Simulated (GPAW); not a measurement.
## A short convergence ladder for HfC (I4mm, 2 atoms in the cell)

```
HfC
1.0
    0.00000     2.33160     2.33160
    2.33160     0.00000     2.33160
    2.33160     2.33160     0.00000
Hf C
1 1
Direct
  0.01072   0.01072   0.98928
  0.50000   0.50000   0.50000
```

Base method: LDA (Perdew-Wang 92), GPAW PAW datasets LDA (gpaw-data 1.0.1) (plane waves; GPAW).

Base settings: mode = pw; ecut = 950 eV; xc = LDA; kpts = 4 4 4; mesh shift (steps) = 0 0 0; occupations.name = fermi-dirac; occupations.width = 0.1 eV; nbands = -6; convergence.density = 1e-05 e/electron; symmetry.symmorphic = false.

**The relaxed cell against the cutoff**

On HfC (Fm-3m, 2 atoms in the cell): atoms on their sites.

In this ladder: optimizer = BFGS; fmax = 0.05 eV/Å.

The mesh stays at the base's, so the ladder's end is converged at best in this setting alone.

Only quantities that move along the ladder and can be compared are tabulated.

| ecut | relaxed volume (Å³/atom) | relaxation steps |
|---|---|---|
| 475 eV | 11.898 | 2 |
| 570 eV | 11.931 | 2 |
| 665 eV | 11.929 | 2 |
| 810 eV | 11.922 | 2 |
| 950 eV | 11.924 | 2 |
| 1140 eV | 11.929 | 2 |
| 1425 eV | 11.932 | 2 |
| 1900 eV | 11.930 | 2 |

Coarsest ecut that holds the relaxed volume within 0.012 Å³/atom of the last step, with all finer ones: 570 eV; the step before is off by 0.032 Å³/atom.

At the lowest cutoff the cell relaxes to a volume 0.3 % smaller than at the highest.

On the base run: the starting cell has typed, rounded lattice constants, without a prior relaxation at this level. Its lattice was rescaled by up to half a per cent. One atom was moved a little off its site on purpose. Without a gap this mesh is coarse (it stands for a supercell whose shortest vector is 13 Å).
